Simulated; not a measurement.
Base system: AlN in the zinc blende structure (space group F-43m, No. 216).

```
CELL_PARAMETERS angstrom
      0.00000     2.20159     2.20159
      2.20159     0.00000     2.20159
      2.20159     2.20159     0.00000
ATOMIC_POSITIONS crystal
  Al 0.00000 0.00000 0.00000
  N  0.25000 0.25000 0.25000
```

The values are results of PBE (plane waves to 420 eV, PAW, scalar-relativistic without spin-orbit coupling), not measurements.

One change was made to it. Results:

```csv
quantity,base,after
smallest direct gap,3.98 eV,4.35 eV
```

Task: Which of these changes matches the shifts?
(A) pressure 2.1 GPa
(B) pressure 0.9 GPa
(C) pressure 9 GPa

Result: C, pressure 9 GPa.

Load acts through the strain it causes; cell and atoms are relaxed under it. No phonon test of stability was made. Tetrahedral semiconductors of this kind turn to denser phases somewhere between about 1 and 50 GPa; those were not computed, so compressed cells here can lie past the real transition. This is not the structure that AlN has at room temperature and ambient pressure.

The program is a quantum-chemistry and plane-wave code.
